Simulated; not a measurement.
# Te with two functionals, pressure 10 GPa

Consider Te (space group P3_121, No. 152; a = 4.521 Å, c = 5.954 Å; made of chains).

(Cell as relaxed with PBE.)

Levels (PAW): PBE (420 eV, scalar-relativistic without spin-orbit coupling); r2SCAN (500 eV, no spin-orbit coupling).

Each level relaxes its own structure.

| base | PBE | r2SCAN |
|---|---|---|
| volume per atom | 35.13 Å³ | 36.44 Å³ |
| lattice parameter a | 4.521 Å | 4.624 Å |
| band gap | 0.23 eV | 0.55 eV |

One thing is altered: a hydrostatic pressure of 10 GPa.

| quantity | PBE | r2SCAN |
|---|---|---|
| shortest interatomic distance | 2.941 Å | 2.876 Å |
| c/a ratio | 1.518 | 1.471 |

PBE's shortest interatomic distance lies 0.065 Å above r2SCAN's (2.3 %); PBE's c/a ratio lies 0.047 above r2SCAN's. Neither level is exact; r2SCAN is the comparison here, not a measurement.

The mesh was chosen for an insulator and is coarse for the gapless case. With Te present, leaving out spin-orbit coupling can change the band edges. Load acts through the strain it causes; cell and atoms are relaxed under it. Stability against distortions was not tested. Real Te leaves this trigonal chain structure for other phases well below 10 GPa; those were not computed, so the values under pressure are for a hypothetical compressed trigonal cell. No dispersion term is included, though the crystal is made of layers, chains or molecules, so its spacings can come out too wide. A zero or small gap of Te and Te under pressure 10 GPa can be the functional's error rather than a property of the material.
